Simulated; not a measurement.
Consider TiAl3 (space group I4/mmm, No. 139; a = 3.8459 Å, c = 8.6199 Å). Axes: x, y, z lie along a, b, c of the conventional cell.

All numbers come from DFT with PBE, PAW potentials and a 420 eV plane-wave cutoff, spin-orbit coupling left out.

Before the change:

The shortest interatomic distance comes out as 2.719 Å and the pressure comes out as 0.0 GPa.

Perturbation: a pure shear with ε_yz = ε_zy = 0.0098, atoms relaxed at fixed cell.

Question: How does this affect the energy relative to the base, shortest interatomic distance and pressure?

Answer: The energy increases by 1.8 meV/atom; the shortest interatomic distance falls by 0.0047 Å to 2.715 Å; the pressure (mean of the normal stresses, compression positive) is still 0.0 GPa.

Without a gap, meshes like the base's 17×17×17 leave anisotropic stresses uncertain by several tenths of a GPa, and small strain energies with them. The cells carry an imposed strain or load. No phonon test of stability was made. All final runs are without spin polarisation.
